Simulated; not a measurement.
Step 2 of the relaxation of Ce on the Ca site in rock-salt CaO, charge +1: positions (Å) and forces (eV/Å). These are PBE, PAW (plane waves to 420 eV) values and carry that method's errors. 2×2×2 shifted k-points, spin-polarised from a moment of 1 μB. The relaxation began from the geometry relaxed at the charge before, with small random moves.

```
64
Lattice="9.6625 0.0000 0.0000 0.0000 9.6625 0.0000 0.0000 0.0000 9.6625" Properties=species:S:1:pos:R:3:forces:R:3 pbc="T T T"
Ce     0.0234    -0.0328     0.0167   -0.3277    0.3571   -0.2008
Ca     0.0212     2.4473     2.4499   -0.1671    0.3311    0.1452
Ca     2.4515    -0.0144     2.4224    0.4981    0.1560    0.4949
Ca     2.4159     2.4169    -0.0067    0.4783    0.5598    0.0741
O      0.0192     0.0338     2.4456    0.0075   -0.2202   -0.8171
O     -0.0192     2.4406     0.0081    0.1504   -0.9177   -0.0665
O      2.4934    -0.0166    -0.0012   -1.0686    0.0614    0.0071
O      2.4528     2.4014     2.4197   -0.2781   -0.0727   -0.1510
Ca     0.0161     0.0129     4.8407   -0.1479   -0.1543   -0.1135
Ca     0.0133     2.4206     7.2342   -0.1197    0.6106   -0.2345
Ca     2.4113     0.0241     7.2423    0.6240   -0.2100   -0.4348
Ca     2.4185     2.4095     4.8336    0.2321    0.1409   -0.0743
O     -0.0371    -0.0182     7.2273    0.2740    0.1971    0.7304
O      0.0009     2.4138     4.8257    0.0749   -0.0699    0.1277
O      2.4140    -0.0056     4.8235   -0.0671    0.0492    0.1013
O      2.4455     2.4523     7.2316   -0.3007   -0.4045    0.1892
Ca     0.0057     4.8458     0.0079   -0.0610   -0.2855   -0.0975
Ca     0.0060     7.2624     2.4193   -0.0226   -0.7012    0.7190
Ca     2.4295     4.8157     2.4179    0.0000    0.0876    0.0776
Ca     2.4079     7.2328     0.0166    0.7338   -0.5245   -0.1635
O      0.0033     4.8588     2.4089    0.0402   -0.0669   -0.0323
O     -0.0365     7.2076    -0.0196    0.2114    0.8629    0.1940
O      2.4073     4.8065    -0.0070    0.0120    0.1402    0.0772
O      2.4325     7.2146     2.4459   -0.2312    0.3380   -0.3407
Ca     0.0041     4.8159     4.8281   -0.0213    0.2481    0.0029
Ca     0.0190     7.2263     7.2204   -0.2381   -0.3954   -0.4036
Ca     2.4389     4.8464     7.2327   -0.0445   -0.0943    0.0794
Ca     2.4314     7.2451     4.8442   -0.0510   -0.0945   -0.1041
O      0.0097     4.8297     7.2604    0.0085   -0.0065   -0.0579
O     -0.0044     7.2579     4.8203    0.0811    0.0732    0.0289
O      2.4095     4.8286     4.8266    0.0543   -0.0218    0.0310
O      2.4377     7.2557     7.2548   -0.2713    0.1433    0.1034
Ca     4.8573     0.0198    -0.0084   -0.2129   -0.2563    0.0678
Ca     4.8569     2.4391     2.4085   -0.1275   -0.1423    0.2406
Ca     7.2512    -0.0003     2.4192   -0.4761    0.1080    0.5721
Ca     7.1997     2.4042    -0.0030    0.1356    0.5931    0.0800
O      4.8537     0.0092     2.4085   -0.0052   -0.0536   -0.0879
O      4.8117     2.4149    -0.0002    0.2078   -0.0733   -0.0414
O      7.2581    -0.0221    -0.0195    0.5595    0.0987    0.0865
O      7.2750     2.4314     2.4322   -0.0287   -0.1814   -0.2492
Ca     4.8303    -0.0003     4.8450    0.0021    0.0702   -0.2184
Ca     4.8500     2.4217     7.2492   -0.2353    0.1650   -0.1576
Ca     7.2153     0.0235     7.2088   -0.1187   -0.2881   -0.2421
Ca     7.2456     2.4315     4.8500   -0.0388    0.0273   -0.2681
O      4.7969     0.0014     7.2497    0.2518    0.1133    0.0290
O      4.8364     2.4073     4.8248    0.0355    0.0404    0.1030
O      7.2620     0.0069     4.8074   -0.0215    0.0262    0.1700
O      7.2570     2.4485     7.2433    0.0160   -0.3584    0.1413
Ca     4.8489     4.8311     0.0085   -0.2717    0.0065   -0.1191
Ca     4.8361     7.2414     2.4165   -0.0906    0.0353    0.1080
Ca     7.2383     4.8498     2.4137    0.1619   -0.1805    0.1744
Ca     7.2064     7.1985     0.0149   -0.2006   -0.1325   -0.2402
O      4.8345     4.8375     2.4149    0.0682   -0.0066   -0.0728
O      4.7970     7.2592    -0.0034    0.2380   -0.0533    0.0748
O      7.2678     4.8048    -0.0061   -0.1878    0.1496    0.0742
O      7.2385     7.2416     2.4385    0.1701    0.1898   -0.3533
Ca     4.8346     4.8318     4.8341   -0.0160   -0.0276   -0.0341
Ca     4.8448     7.2465     7.2362   -0.1306   -0.0071    0.0895
Ca     7.2392     4.8375     7.2425    0.1498    0.0429   -0.0413
Ca     7.2309     7.2476     4.8281    0.1682   -0.0511    0.0423
O      4.8411     4.8410     7.2547    0.0381   -0.0327   -0.0086
O      4.8338     7.2501     4.8322   -0.0002    0.0210    0.0227
O      7.2579     4.8438     4.8258   -0.0664   -0.0682    0.0441
O      7.2600     7.2550     7.2490   -0.0367    0.1092    0.1222
```

The cell's energy here lies 0.44 eV above the relaxed end, reached after 5 steps.
